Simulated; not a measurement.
The reference is NaCl in the rock salt structure (space group Fm-3m, No. 225; a = 5.602 Å).

Levels (PAW): PBEsol (420 eV, without spin-orbit coupling); HSE06 (420 eV, scalar-relativistic without spin-orbit coupling).

The geometry is relaxed with PBEsol.

PBEsol lowest conduction level above the VBM at special points: Γ 5.01 eV; L 7.10 eV; X 7.47 eV

Task: Predict the lowest conduction level above the VBM at special points from HSE06.

Result: The lowest conduction level above the VBM at special points changes from Γ 5.01 eV; L 7.10 eV; X 7.47 eV to Γ 6.57 eV; L 8.66 eV; X 9.05 eV.

Single points use the geometry relaxed with PBEsol. The levels and masses belong to the bands next to the band gap. No phonon test of stability was made.
